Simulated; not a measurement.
A self-consistent single point of Ni (Fm-3m, 1 atom in the cell) with the unnamed code.

Method of the run: PBE (plane waves, PAW; the unnamed code).

The change in words: lattice scaled by 0.98. Reference geometry:
```yaml
crystal:
  lattice:
    - [0.00000, 1.73712, 1.73712]
    - [1.73712, 0.00000, 1.73712]
    - [1.73712, 1.73712, 0.00000]
  atoms:
    - { symbol: Ni, position: [0.00000, 0.00000, 0.00000], spin: 1.0 }
```
(The spins are starting values, not results.)

Reference input (self-consistent single point, DFT, PBE, plane waves, default PAW files): basis.ecutwfc = 420 eV; kpoints.mp_grid.grid = 11 11 11; hamiltonian.xc = pbe; hamiltonian.pseudopotentials = {kind: paw} (the program's default PAW files); magnetization.spin_polarized = true; scf.occupations.method = fermi_dirac; scf.occupations.width = 0.1 eV. This run's input differs from it in these lines:

```diff
@@ -3,5 +3,5 @@
   lattice:
-    - [0.000000, 1.737120, 1.737120]
-    - [1.737120, 0.000000, 1.737120]
-    - [1.737120, 1.737120, 0.000000]
+    - [0.000000, 1.702378, 1.702378]
+    - [1.702378, 0.000000, 1.702378]
+    - [1.702378, 1.702378, 0.000000]
   atoms:
```

Log, with long lists cut:

```
SCF iter   1: F=—  HF=-5838.870522 eV  |F-HF|=—  |Δ(HF+E_count)|=         —  Δρ=6.88e-2 (↑6.88e-2 ↓6.75e-2)  dr2=1.05e0  dr2_m=1.15e-2  M=0.805 μB ∫|m|=0.858 μB  β_m=0.30  ethr=3.10e-3  ⟨swp⟩=5.2  Hψ=8312  notcnv=0
Mixer restart at iter 1: flushing history
all-band conjugate gradients solve this SCF's bands
preconditioner: auto → none
   [... lines left out ...]
SCF iter  10: F=—  HF=-5839.676154 eV  |F-HF|=—  |Δ(HF+E_count)|=   6.68e-8  Δρ=1.25e-5 (↑5.87e-6 ↓1.25e-5)  dr2=1.89e-8  dr2_m=1.10e-9  M=0.571 μB ∫|m|=0.650 μB  β_m=1.00  ethr=1.48e-9  ⟨swp⟩=1.6  Hψ=1833  notcnv=0  defer=27
SCF iter  11: F=-5839.676154 eV  HF=-5839.676154 eV  |F-HF|=2.92e-10  |Δ(HF+E_count)|=  9.16e-10  Δρ=1.83e-6 (↑7.84e-7 ↓1.83e-6)  dr2=3.88e-10  dr2_m=2.82e-11  M=0.571 μB ∫|m|=0.650 μB  ethr=1.05e-10  ⟨swp⟩=3.5  Hψ=5445  notcnv=0
SCF 1 converged in 11 iterations: F = -5839.676154 eV  dr2 = 3.88e-10
Magnetization: 0.5710 μB (9.2855 up, 8.7145 down)
Absolute magnetization: 0.6511 μB (∫|ρ↑−ρ↓|, with the PAW one-centre terms)
Spin contamination: 0.0048 ħ² per cell (⟨S²⟩ above its minimum at these occupations)
Per-site moments (μB) at R_I (Å): [(0.6055141196987304, 0.9931044980528039)]
Free energy (F): -5839.676154 eV
Internal energy: -5839.627728 eV  (E = F + TS)
E sigma→0 (E₀):  -5839.651941 eV
Entropy (-TS):   -0.048426 eV (-48.426 meV/atom)
Fermi energy:    20.509282 eV
--- Forces (eV/Å), atoms counted from 1 ---
  atom   1  Ni    -0.00000000    -0.00000000     0.00000000
--- Stress (GPa, compression-positive) ---
       25.050112      -0.000000       0.000000
        0.000000      25.050112       0.000000
        0.000000       0.000000      25.050112
  P = ⅓ Tr σ = 25.0501 GPa (250.501 kbar)
  The stress holds the Pulay correction. Without it, at fixed plane waves, as pw.x and ABINIT print it: P = 24.9705 GPa
```

The run converged in 11 iterations. Against the reference run the free energy rises by 62.5 meV/atom, the pressure goes from 8.38 to 25.05 GPa and the size of the net moment hardly changes (0.58 to 0.57 μB/atom).

The starting cell has typed, rounded lattice constants, without a prior relaxation at this level. Its lattice was rescaled by a random factor within 2.5 % of one. For this run, on top of that: lattice scaled by 0.98. With one magnetic atom in the cell only a parallel order is possible. With a pressure of about 25 GPa the cell is away from its equilibrium volume at this level. The unnamed code's pressure includes its estimate of the finite-basis (Pulay) stress.

Keys are those of the unnamed code.
